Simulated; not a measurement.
## Li2S: stress against strain

Li2S (antifluorite, Fm-3m, 15.069 Å³/atom at rest) under an equal strain ε in the (001) plane with the normal axis free, as in a coherent film. PBEsol in a plane-wave DFT program (PAW, default set), 420 eV, 10×10×10 Γ-centred mesh, Fermi-Dirac smearing 0.05 eV; ions are relaxed within the symmetry of each cell. Stress is positive for a compressed cell.

Here s stands for strain and y for stress xx.

```
strain (%)  stress xx (GPa)
----------  ---------------
-3.00                     ?
-1.50                  1.51
-1.00                  0.99
-0.50                  0.49
0.00                   0.00
0.50                  -0.47
1.00                  -0.94
1.50                  -1.39
```

Taking a straight line for y over the 7 complete rows: Means: s 0, y 0.027. About the means, the sum of products is -6.7600 and the sum of squares of s is 7.0000; the slope is their ratio. Least squares gives y = 0.027 - 0.9657·s. Residuals (row less fit): 0.034, -0.003, -0.020, -0.027, -0.014, -0.001, 0.032; standard error 0.027 (degrees of freedom: 5). The slope gives the biaxial elastic modulus of this plane = 97 ± 1.0 GPa.

Q: What does the fit predict for y at s = -3.00, and how far is the calculated value from it?

A: y = 0.027 - 0.9657 × (-3.0) = 2.924 GPa. The calculation gives 3.15 GPa, 0.226 GPa above the prediction (5.0 % of the range of y in the table). The row lies outside the fitted rows, so this is an extrapolation. From the scatter of the fitted rows alone, a prediction at this place has a standard error of 0.041 GPa, so the miss is 5.5 times that.

One order more, fitted to all 13 runs of the series, follows each within 0.01, so the miss is the next term of a smooth law. Rows are the converged runs of the series near zero and its far end; series whose fitted rows scatter by over a few per cent of the range, as at a crossing or softening among them, aren't shown in this form. Most that stay on the fit to the last digits aren't either.
